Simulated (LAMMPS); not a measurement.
System: a free wire of C (diamond structure), 20 Å across, axis along the third conventional axis, 1544 atoms, heated at 6.0e+12 K/s.

Level of theory: classical MD, pair style tersoff, file SiCGe.tersoff (SiCGe.tersoff-Si(D)-C) (LAMMPS).

Question: What does the simulation give for the first temperature step at which 5 % of the atoms have moved over 2 Å, the energy above the crystal at 0 K?

Answer: first temperature step at which 5 % of the atoms have moved over 2 Å: 4560 K; energy above the crystal at 0 K: 0.394 eV/atom.

Caution: at ambient pressure real C sublimes or decomposes before or as it melts, so this liquid is the model's. Caution: in nature this polymorph isn't the stable one over the whole range of temperature at this pressure, and short runs keep a crystal in its starting form.
